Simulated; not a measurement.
An unnamed-code run: P4/mmm SrVHO2 (the oxyhydride SrVO2H), run non-magnetic; PBEsol (unnamed code), scalar-relativistic without spin-orbit coupling.

Input:

Unnamed-code input:
```yaml
crystal:
  lattice:
    - [3.8433593523, 0, 0]
    - [0, 3.8433593523, 0]
    - [0, 0, 3.6384398519]
  atoms:
    - { symbol: Sr, position: [0.5, 0.5, 0.5] }
    - { symbol: V, position: [0, 0, 0] }
    - { symbol: O, position: [0.5, 0, 0] }
    - { symbol: O, position: [0, 0.5, 0] }
    - { symbol: H, position: [0, 0, 0.5] }
basis: { ecutwfc: 420, ecutrho_ratio: 4, xc_grid: 2, fft_grid_basis: typed }
kpoints: { mp_grid: { grid: [12, 12, 13] } }
hamiltonian:
  xc: pbesol
  dispersion: none
  pseudopotentials: { kind: paw }
scf: { occupations: { method: fermi_dirac, width: 0.05 }, convergence: { dr2_threshold: 0.0000000005 } }
output: { forces: true, stress: true }
```

Output:

```
WARN dft: RAYON_NUM_THREADS=2 ignored (pool sized by the plan → 2); use --threads N
Pseudopotentials: kind: paw
Pseudopotential: Sr, paw, valence charge 10
Pseudopotential: V, paw, valence charge 13
Pseudopotential: O, paw, valence charge 6
Pseudopotential: H, paw, valence charge 1
Functional definition: PBEsol
Crystal: 5 atoms, lattice volume = 53.745 Å³
Basis set: ecut = 420 eV, 1053 PW (Γ), exchange–correlation on 54×54×50 points (8 copies of the dense FFT grid, shifted against one another)
Bands: 23, of which v1, the nominal top of the filled ones, is band 18 counted from 1 (17 counted from 0)
Symmetry: 16 space group operations
Space group: P4/mmm (ITA 123), of the structure as read, at distance tolerance 3.8e-5 Å
k-points: 196 of 1872
PAW frozen core: Sr, regenerated for the run's functional, and the local potential with it
PAW frozen core: V, regenerated for the run's functional, and the local potential with it
PAW frozen core: O, regenerated for the run's functional, and the local potential with it
Initial density: superposition of atomic densities (neutral atoms: chi_scale 0, normalization atom), corrected by the library's trained network
Initial wavefunctions: pseudopotential atomic-orbital guess
Eigensolver: davidson
Functional: x = pbesol(κ = 0.804, μ = 0.12345679012345678), c = pbesol(β = 0.046)
SCF iter   1: F=—  HF=-7520.004089 eV  |F-HF|=—  |Δ(HF+E_count)|=         —  Δρ=1.96e-2  dr2=1.68e-1  ethr=1.77e-3  ⟨swp⟩=6.7  Hψ=22504  notcnv=0
all-band conjugate gradients solve this SCF's bands
preconditioner: auto → Kerker (q_TF=auto, 2.552 Å⁻¹)
SCF iter   2: F=—  HF=-7519.973170 eV  |F-HF|=—  |Δ(HF+E_count)|=   3.09e-2  Δρ=8.20e-3  dr2=3.49e-2  ethr=4.67e-4  ⟨swp⟩=2.0  Hψ=6874  notcnv=0
SCF iter   3: F=—  HF=-7519.965287 eV  |F-HF|=—  |Δ(HF+E_count)|=   7.88e-3  Δρ=1.68e-3  dr2=1.82e-3  ethr=9.69e-5  ⟨swp⟩=2.0  Hψ=6927  notcnv=0
SCF iter   4: F=—  HF=-7519.964825 eV  |F-HF|=—  |Δ(HF+E_count)|=   4.62e-4  Δρ=3.31e-4  dr2=9.23e-5  ethr=5.06e-6  ⟨swp⟩=2.0  Hψ=5758  notcnv=0
SCF iter   5: F=—  HF=-7519.965144 eV  |F-HF|=—  |Δ(HF+E_count)|=   3.19e-4  Δρ=1.33e-4  dr2=1.88e-5  ethr=2.56e-7  ⟨swp⟩=2.6  Hψ=6644  notcnv=0
SCF iter   6: F=—  HF=-7519.965139 eV  |F-HF|=—  |Δ(HF+E_count)|=   5.42e-6  Δρ=5.23e-5  dr2=1.94e-6  ethr=5.22e-8  ⟨swp⟩=2.7  Hψ=7653  notcnv=0
SCF iter   7: F=—  HF=-7519.965135 eV  |F-HF|=—  |Δ(HF+E_count)|=   3.25e-6  Δρ=1.73e-5  dr2=1.88e-7  ethr=5.39e-9  ⟨swp⟩=2.4  Hψ=7748  notcnv=0
SCF iter   8: F=—  HF=-7519.965135 eV  |F-HF|=—  |Δ(HF+E_count)|=   1.33e-8  Δρ=3.99e-6  dr2=9.61e-9  ethr=5.22e-10  ⟨swp⟩=2.9  Hψ=8195  notcnv=0
SCF iter   9: F=—  HF=-7519.965135 eV  |F-HF|=—  |Δ(HF+E_count)|=   1.97e-9  Δρ=1.01e-6  dr2=5.32e-10  ethr=2.67e-11  ⟨swp⟩=2.6  Hψ=7174  notcnv=0
SCF iter  10: F=-7519.965135 eV  HF=-7519.965135 eV  |F-HF|=1.46e-11  |Δ(HF+E_count)|=  1.95e-10  Δρ=2.55e-7  dr2=2.28e-11  ethr=1.39e-12  ⟨swp⟩=4.9  Hψ=15592  notcnv=0
SCF 1 converged in 10 iterations: F = -7519.965135 eV  dr2 = 2.28e-11
SCF converged after 10 iterations
Free energy (F): -7519.965135 eV
Harris-Foulkes:  -7519.965135 eV  (|F-HF|=1.46e-11)
Internal energy: -7519.946988 eV  (E = F + TS)
E sigma→0 (E₀):  -7519.956062 eV
Entropy (-TS):   -0.018148 eV (-3.630 meV/atom)
Fermi energy:    12.814511 eV
--- Per-component energies (eV) ---
  E_band       = -231.094908
  E_kinetic    = 949.354430
  E_local      = -2407.729242  (includes V_loc(G=0)·N_el)
  E_nonlocal   = 256.127374
  E_hartree    = 904.648296
  E_xc         = -458.407314
  E_vxc        = -528.624557  (∫ρ·V_xc dr)
  E_paw        = -4035.246344  (= ΣΔE_a)
  E_vpaw       = -309.523437  (= ΣTr[D̂ρ^β])
  E_aug_tail   = 0.003929  (compensation charges beyond the density's cutoff)
  E_ewald      = -2729.052719
  E_core_change = 0.354602  (= ΣΔE_core)
  E_smearing   = -0.018148  (= −TS)
  E_closure    = 0.000000  (closes the sum)
  Σ components = -7519.965135   (vs F -7519.965135, Δ=0.00e0)
  [band-id]    e_kinetic+e_local+e_nonlocal+2·e_hartree+e_vxc+e_vpaw+e_augmentation_tail = -231.094910   (vs E_band -231.094908, Δ=-2.70e-6)
--- Forces (eV/Å), atoms counted from 1 ---
  atom   1  Sr     0.00000000     0.00000000     0.00000000
  atom   2  V      0.00000000    -0.00000000     0.00000000
  atom   3  O     -0.00000000    -0.00000000     0.00000000
  atom   4  O     -0.00000000     0.00000000     0.00000000
  atom   5  H     -0.00000000    -0.00000000     0.00000000
  max |Σ_I F_I| component: 1.22e-29 eV/Å
--- Stress (GPa, compression-positive) ---
       -0.000826       0.000000       0.000000
        0.000000      -0.000826       0.000000
        0.000000       0.000000      -0.002851
  P = ⅓ Tr σ = -0.0015 GPa (-0.015 kbar)
  The stress holds the Pulay correction. Without it, at fixed plane waves, as pw.x and ABINIT print it: P = -0.5362 GPa
  The stress includes an estimate of the error left by incomplete SCF convergence (largest component -0.0000 GPa).
--- Band table ---
  band table: none
```

No phonon test of stability was made. A ferromagnetic start lost its moments. Antiferromagnetic order, which the real compound has, does not fit in this cell of one formula unit and was not tried. No Hubbard U is applied, and correlation can decide whether such a compound is a metal. All final runs are without spin polarisation. The cell is SrVHO$_{2}$ (space group P4/mmm, No. 123; a known oxyhydride, here with its cell relaxed under PBEsol).
